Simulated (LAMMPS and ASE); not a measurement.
Interatomic potentials scored against PBE on 6 thermal frames of W (bcc), 54 atoms, from CHGNet MD at 3400 K and 0 GPa (started from the crystal; by its diffusion the run was solid).

Reference: DFT, PBE, plane waves, the unnamed code's default PAW set, run with the unnamed code at one k-point, whose own sampling error enters the misses (most for metals); rms force 1.96 eV/Å, static pressure 1.9 GPa, which carries the basis error of a finite cutoff. Potentials ran in LAMMPS and ASE. The frames were drawn by MD with CHGNet 0.3.0, so they lie where that potential goes, which can favour it. The MPtrj networks were trained on PBE and PBE+U, and their training set holds relaxations of crystals, many of these compositions among them. Potentials trained on another functional, or fitted to measurement, also carry the gap between that and the reference.

- SevenNet-l3i5: SevenNet-l3i5, trained on MPtrj
- CHGNet r2SCAN: CHGNet transfer-learned on r2SCAN data
- SNAP W_2940_2017_2.snap: classical MD, LAMMPS pair style snap, file W_2940_2017_2.snap
- MEAM library.meam-W: classical MD, LAMMPS pair style meam, file library.meam (library.meam-W)
- fitted Lennard-Jones: Lennard-Jones 12-6 pair potential, with sigma and epsilon fitted to these very forces
- CHGNet 0.3.0: CHGNet 0.3.0, trained on MPtrj (PBE and PBE+U)
- EAM-type W_zhou.eam.alloy: classical MD, LAMMPS pair style eam/alloy, file W_zhou.eam.alloy
- SevenNet-0: SevenNet-0, trained on MPtrj
- MEAM WL.meam: classical MD, LAMMPS pair style meam, file WL.meam

### Question
Which of these can stand in for the reference forces here, and which do worse than predicting no force at all?

### Answer
Best of all: SevenNet-0, 26 % of the rms force. Best of those that run as cheap classical or fitted potentials: MEAM WL.meam, 38 %. Within 20 %: none. Worse than zero force: MEAM library.meam-W. All, as per cent of the rms force: SevenNet-0 26, SevenNet-l3i5 27, CHGNet 0.3.0 28, MEAM WL.meam 38, SNAP W_2940_2017_2.snap 39, CHGNet r2SCAN 46, fitted Lennard-Jones 46, EAM-type W_zhou.eam.alloy 50, MEAM library.meam-W 116.

Caution: the potential MEAM library.meam-W is a first-neighbour MEAM set with a 4 Å cutoff, used here without a parameter file and away from the static properties it was fitted to.
